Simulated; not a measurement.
Amorphous In₂₂WO₃₆

Preparation: random packing, a CHGNet melt and quench, and a DFT relaxation. O atoms were pushed apart under 1.9 Å during the dynamics, to hinder bonds among them. The hot cell started wider than the set density and was brought back towards it in steps. It is the lowest in DFT energy of 8 quenches. It is a model cell: composition and starting density were chosen by hand, and all elements were melted together. No dispersion term was used.

Methods: PBE, scalar-relativistic without spin-orbit coupling; r2SCAN, scalar-relativistic without spin-orbit coupling; HSE06, scalar-relativistic without spin-orbit coupling. Geometry, pressure, stress and energy are those of the PBE run. Its sampling: a 2×2×2 Γ-centred mesh; Fermi-Dirac width 0.02 eV; no spin polarisation. Other functionals are single points at the zone centre (r2SCAN at 500 eV; exact exchange cut at the cell's faces), free to take moments where seeds were set. At PBE the levels at the filled edge of the gap are localised (band-tail or defect states).

```yaml
number_of_atoms_in_the_cell: 59
Density (held, not predicted): 6.57 g/cm³
volume_per_atom: 14.08 Å³
Pressure on a 2×2×2 Γ-centred mesh: -0.44 GPa
Largest force and stress component on that mesh (the relaxation ran on the zone centre alone): 0.09 eV/Å and 0.5 GPa
Energy relative to bixbyite In2O3 + WO3 (P4/nmm) (lowest mix at this level among the phases computed, not always the ambient ones): 0.154 eV/atom
Level gap on a 2×2×2 Γ-centred mesh (PBE): 0.68 eV
Level gap at the zone centre (PBE): 0.76 eV
Level gap at the zone centre (r2SCAN): 1.20 eV
Level gap at the zone centre (HSE06): 2.15 eV
```

Cut-offs for bonds: In-In 3.12 Å, In-W 3.08 Å, In-O 2.58 Å, W-W 3.04 Å, W-O 2.51 Å, O-O 1.58 Å. Two cations that share two anions don't count as bonded, nor two that share one unless they lie closer than In-In 3.04 Å, In-W 3.00 Å, W-W 2.95 Å.

```
Item                                                              Result
---------------------------------  -------------------------------------
Mean coordination of In by anions            5.45 (12 with 5, 10 with 6)
Mean coordination of W by anions                         6.00 (1 with 6)
Mean coordination of O             3.50 (3 with 2, 12 with 3, 21 with 4)
Mean In-O bond                     2.209 Å (spread 0.091 Å, 120 counted)
Mean W-O bond                        1.949 Å (spread 0.106 Å, 6 counted)
```

Its density started from a set value of 6.57 g/cm³. Cooling (nominally 84 K/ps over its main leg) ran many orders faster than in experiment, which tends to leave more defects and strain. A cell of this size samples the disorder only roughly. The volume was held where the preparation left it and the shape relaxed, at a PBE pressure of -0.4 GPa (tension).
